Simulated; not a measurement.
Au: pressure series

Base system: Au in the fcc (Cu type) structure (space group Fm-3m, No. 225; a = 4.083 Å).

Cell and atoms are relaxed at each pressure.

Level of theory: PBEsol (PAW, no SOC).

Two rows of this table had their results exchanged by mistake.

| pressure | volume per atom (Å³) | shortest distance (Å) | band gap |
|---|---|---|---|
| pressure −2 GPa | 16.75 | 2.872 | zero |
| pressure −1 GPa | 17.12 | 2.893 | zero |
| pressure 0.3 GPa | 16.99 | 2.886 | zero |
| pressure 0.7 GPa | 16.96 | 2.884 | zero |
| pressure 1.5 GPa | 16.88 | 2.879 | zero |
| pressure 3 GPa | 17.23 | 2.899 | zero |
| pressure 5 GPa | 16.58 | 2.862 | zero |
| pressure 7.5 GPa | 16.38 | 2.851 | zero |
| pressure 10 GPa | 16.20 | 2.840 | zero |

Task: Which two?

Result: The rows for pressure −2 GPa and pressure 3 GPa: the volume has to fall steadily with pressure, so 17.23 Å³ belongs to pressure −2 GPa and 16.75 Å³ to pressure 3 GPa.

Load acts through the strain it causes; cell and atoms are relaxed under it. No phonon test of stability was made. No other phases were tried under pressure.
